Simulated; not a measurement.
# A self-consistent single point of C (P6_3/mmc, 4 atoms in the cell) with the unnamed code

Method: PBEsol, default PAW files made with PBE (plane waves; the unnamed code).

The input file:

Unnamed-code input:
```yaml
# C
crystal:
  lattice:
    - [1.233690, -2.136814, 0.000000]
    - [1.233690, 2.136814, 0.000000]
    - [0.000000, 0.000000, 6.730130]
  atoms:
    - { symbol: C, position: [0.000000, 0.000000, 0.250000] }
    - { symbol: C, position: [0.000000, 0.000000, 0.750000] }
    - { symbol: C, position: [0.333333, 0.666667, 0.250000] }
    - { symbol: C, position: [0.666667, 0.333333, 0.750000] }
basis:
  ecutwfc: 420.0
kpoints:
  mp_grid: { grid: [15, 15, 5] }
hamiltonian:
  xc: pbesol
  pseudopotentials: { kind: paw }
scf:
  occupations: { method: gaussian, width: 0.1 }
output:
  forces: true
  eigenvalues: true
  stress: true
```

Output, abridged:

```
WARN the atoms were moved onto the symmetric positions of the space group found under crystal.symmetry.tolerance 1.0e-5 (fractional …
WARN dft: RAYON_NUM_THREADS=1 ignored (pool sized by the plan → 1); use --threads N
Pseudopotentials: kind: paw
Pseudopotential: C, paw, valence charge 4
Crystal: 4 atoms, lattice volume = 35.483 Å³
Basis set: ecut = 420 eV, 665 PW (Γ), exchange–correlation on 36×36×90 points (8 copies of the dense FFT grid, shifted against one another)
Bands: 12, of which v1, the nominal top of the filled ones, is band 8 counted from 1 (7 counted from 0)
Symmetry: 24 space group operations
Space group: P63/mmc (ITA 194), of the structure as read, at distance tolerance 3.3e-5 Å
k-points: 81 of 1125
PAW frozen core: C, regenerated for the run's functional, and the local potential with it
Initial density: superposition of atomic densities (neutral atoms: chi_scale 0, normalization atom), corrected by the library's trained network
Initial wavefunctions: pseudopotential atomic-orbital guess
Eigensolver: davidson
Functional: x = pbesol(κ = 0.804, μ = 0.12345679012345678), c = pbesol(β = 0.046)
SCF iter   1: F=—  HF=-986.748682 eV  |F-HF|=—  |Δ(HF+E_count)|=         —  Δρ=3.50e-3  dr2=2.74e-3  ethr=1.77e-3  ⟨swp⟩=5.2  Hψ=5170  notcnv=0
all-band conjugate gradients solve this SCF's bands
preconditioner: auto → none
SCF iter   2: F=—  HF=-986.749045 eV  |F-HF|=—  |Δ(HF+E_count)|=   3.63e-4  Δρ=2.00e-3  dr2=1.04e-3  ethr=1.71e-5  ⟨swp⟩=2.0  Hψ=2027  notcnv=0
SCF iter   3: F=—  HF=-986.749140 eV  |F-HF|=—  |Δ(HF+E_count)|=   9.48e-5  Δρ=2.13e-4  dr2=1.18e-5  ethr=6.50e-6  ⟨swp⟩=2.9  Hψ=1654  notcnv=0
SCF iter   4: F=—  HF=-986.749150 eV  |F-HF|=—  |Δ(HF+E_count)|=   9.55e-6  Δρ=5.09e-5  dr2=6.21e-7  ethr=7.38e-8  ⟨swp⟩=2.0  Hψ=1603  notcnv=0
iter 5 did not close the SCF: its close was put off for the readings that it lacked (scf_convergence_deferred on its scf_iter line)
SCF iter   5: F=-986.749150 eV  HF=-986.749150 eV  |F-HF|=3.39e-9  |Δ(HF+E_count)|=   2.86e-8  Δρ=1.23e-5  dr2=2.48e-8  ethr=3.88e-9  ⟨swp⟩=2.4  Hψ=1605  notcnv=0
SCF iter   6: F=-986.749150 eV  HF=-986.749150 eV  |F-HF|=2.11e-10  |Δ(HF+E_count)|=   1.26e-9  Δρ=3.36e-6  dr2=1.81e-9  ethr=1.55e-10  ⟨swp⟩=2.3  Hψ=3615  notcnv=0
SCF 1 converged in 6 iterations: F = -986.749150 eV  dr2 = 1.81e-9
SCF converged after 6 iterations
Free energy (F): -986.749150 eV
Harris-Foulkes:  -986.749150 eV  (|F-HF|=2.11e-10)
Internal energy: -986.748156 eV  (E = F + TS)
E sigma→0 (E₀):  -986.748653 eV
Entropy (-TS):   -0.000993 eV (-0.248 meV/atom)
Fermi energy:    6.834756 eV
--- Per-component energies (eV) ---
  E_band       = -36.029951
  E_kinetic    = 362.150305
  E_local      = -611.369677  (includes V_loc(G=0)·N_el)
  E_nonlocal   = 109.370622
  E_hartree    = 183.880292
  E_xc         = -190.118190
  E_vxc        = -236.290403  (∫ρ·V_xc dr)
  E_paw        = -381.796924  (= ΣΔE_a)
  E_vpaw       = -27.651400  (= ΣTr[D̂ρ^β])
  E_aug_tail   = 0.000032  (compensation charges beyond the density's cutoff)
  E_ewald      = -458.949019
  E_core_change = 0.084402  (= ΣΔE_core)
  E_smearing   = -0.000993  (= −TS)
  E_closure    = 0.000000  (closes the sum)
  Σ components = -986.749150   (vs F -986.749150, Δ=0.00e0)
--- Forces (eV/Å), atoms counted from 1 ---
  atom   1  C      0.00000000     0.00000000     0.00000000
   [... zero for the other atoms too ...]
  max |Σ_I F_I| component: 7.40e-17 eV/Å
--- Stress (GPa, compression-positive) ---
       -4.379791       0.000000       0.000000
        0.000000      -4.379791       0.000000
        0.000000       0.000000       1.248657
  P = ⅓ Tr σ = -2.5036 GPa (-25.036 kbar)
  The stress holds the Pulay correction. Without it, at fixed plane waves, as pw.x and ABINIT print it: P = -3.0535 GPa
--- Band table (eV; the first three rows and the last of 81) ---
  k-point 0: bands = ["-12.7473", "-12.4442", "-1.7065", "0.2853", "3.8594", "3.8594", "3.8771", "3.8771", "10.8831", "15.1353", "15.1353", "15.1855"]
  k-point 1: bands = ["-12.7200", "-12.4750", "-1.5458", "0.0527", "3.8613", "3.8613", "3.8755", "3.8755", "11.3688", "15.1402", "15.1402", "15.1809"]
  k-point 2: bands = ["-12.6471", "-12.5536", "-1.1032", "-0.5000", "3.8659", "3.8659", "3.8710", "3.8710", "12.6679", "14.4436", "15.1517", "15.1517"]
  k-point 80: bands = ["-5.6921", "-5.6562", "-5.6562", "-5.6333", "-3.7225", "-3.7225", "6.6282", "6.8488", "6.8488", "7.0438", "16.8371", "16.8371"]
```

The run converged in 6 iterations.

The starting cell has typed, rounded lattice constants, without a prior relaxation at this level. Its lattice was rescaled by up to half a per cent. The unnamed code's pressure includes its estimate of the finite-basis (Pulay) stress. Without the estimate this run gives -3.05 GPa.
